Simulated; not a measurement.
# A constructed model of the (111) surface of fcc Al, a layer of Ta in place of the second plane (bottom of the slab: a bare face, its two planes held)

Level of theory: PBE (plane waves to 420 eV, PAW).

Set-up: 6 atoms, 12.3 Å thick at the start with caps and adatoms (thin: gaps and levels are the slab's own); mesh 15x15x1; 0.1 eV smearing; dipole correction on; 2 atoms held, the rest relaxed; start symmetry kept, larger cells not searched; no spin, no spin-orbit, no U. In PBE it lies 0.13 eV a 1x1 cell over the lowest computed structure of the same composition (a layer of Ta in place of the third plane).

- work function of the top face = 4.29 eV
- cost = very roughly 2.6 core-minutes
